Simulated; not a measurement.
Starting structure for C on the 1x1 (110) surface of bcc W, one in a 2x1 cell, started at the site 'hollow W-W-W'.

```
CELL_PARAMETERS angstrom
      5.51535     0.00000     0.00000
     -0.91923     2.59996     0.00000
      0.00000     0.00000    26.00000
ATOMIC_POSITIONS crystal
  W  0.25000 0.50000 0.37289
  W  0.75000 0.50000 0.37289
  W  0.00000 0.00000 0.45653
  W  0.50000 0.00000 0.45653
  W  0.25000 0.50000 0.54347
  W  0.75000 0.50000 0.54347
  W  0.00000 0.00000 0.62711
  W  0.50000 0.00000 0.62711
  C  0.18750 0.62500 0.69480
```

Computed with PBE (plane waves to 420 eV, PAW).

Slab: 9 atoms, 6.6 Å thick at the start under the adsorbate (thin: gaps and levels are the slab's own); k 6x12x1, smearing 0.1 eV, dipole-corrected; 4 atoms held, the rest relaxed; start symmetry kept, larger cells not searched; no spin, no spin-orbit, no U, no dispersion correction. Held atoms (counted from 1): 1, 2, 3, 4.

Question: Which atoms move most when this structure relaxes, how far, and what energy is gained?

Answer: the energy falls by 1.96 eV. At the end it is bonded to 4 W. In PBE it is, or lies within 0.03 eV of, the lowest of the starts that converged. Moves over a fifth of the largest (Å, atoms counted from 1):

```csv
atom,Δx,Δy,Δz
C9,0.46,-0.32,-0.53
```

Path of the relaxation:

```tsv
step	E − E_final (eV)	largest force component (eV/Å)
1	1.955	3.867
2	0.878	3.223
3	0.237	1.365
4	0.093	0.415
6	0.026	0.503
7	0.001	0.089
8	0.000	0.042
9	0.000	0.003
```
